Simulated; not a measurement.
Band structure of ZrCu (P1, 2 atoms in the cell).

```xyz
2
Lattice="3.2527 0.0000 0.0000 0.0000 3.2527 0.0000 0.0000 0.0000 3.2527" Properties=species:S:1:pos:R:3 pbc="T T T"
Zr     1.6133     1.6100     1.6713
Cu     0.0131     0.0163    -0.0450
```

Level of theory: PBEsol, PAW files made with PBE (plane waves).

Settings: kpoints.mp_grid.grid = 7 7 7; hamiltonian.xc = pbesol; hamiltonian.pseudopotentials = {kind: paw} (an earlier, softer set of the program's PAW files); scf.occupations.method = fermi_dirac; scf.occupations.width = 0.136 eV; kpoints.band_path.npoints = 8.

The starting cell comes from a database of computed structures (which also holds hypothetical and non-ambient phases and stackings), without a prior relaxation at this level. Its atoms were displaced at random from the sites of space group no. 221. Spin polarisation is off.

Levels in eV from the Fermi level, bands 13 to 19:
```tsv
point	13	14	15	16	17	18	19
Γ	-3.02	-3.02	-0.11	-0.08	3.99	3.99	4.01
X	-3.08	-2.90	-1.95	-0.59	1.06	1.09	3.89
M	-2.60	-2.09	0.44	0.63	0.67	2.80	2.80
R	-2.58	-2.42	-2.41	-2.41	2.58	5.40	5.40
```

Bands cross the Fermi level along this path, so the cell is metallic at this level.

Keys are those of the program.
